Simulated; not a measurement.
Structures of equal composition on the (111)B surface of zinc-blende InP (P plane on top): 2x2 Mg adatom at H3; 2x2 Mg adatom at T4. The slabs share one bottom face, and each structure is named by its start. These are constructed structures in small cells; real faces may alloy, dewet or reconstruct in larger ones, and not all known structures of the face are among them. Slabs of about 14 Å with all that they carry, Fermi-Dirac smearing of 0.025 eV. Bottom of the slabs: H caps. Relaxed from the named starts with such symmetry as they have, on meshes of like density; energies extrapolated to zero smearing; no spin-orbit coupling, no U. Spin-polarised runs, if any, are marked in brackets, and their order is one that fits the cell; the others ran without spin. Where a second, spin-polarised start was run, the lower counts.

Host crystal: zinc-blende InP, with a band gap (PBE, scalar-relativistic without spin-orbit coupling).

All values below come from r2SCAN, at the PBE geometry (plane waves to 500 eV, PAW).

Question: Rank these by energy per 1x1 cell (lowest first), as r2SCAN, at the PBE geometry gives it.

Answer: 2x2 Mg adatom at H3 (0.000 eV [spin, 1.0 μB a cell], gap 0.54 eV on the mesh), 2x2 Mg adatom at T4 (0.118 eV (3 Mg–P bonds formed) [spin, 1.0 μB a cell], gap 0.39 eV on the mesh)
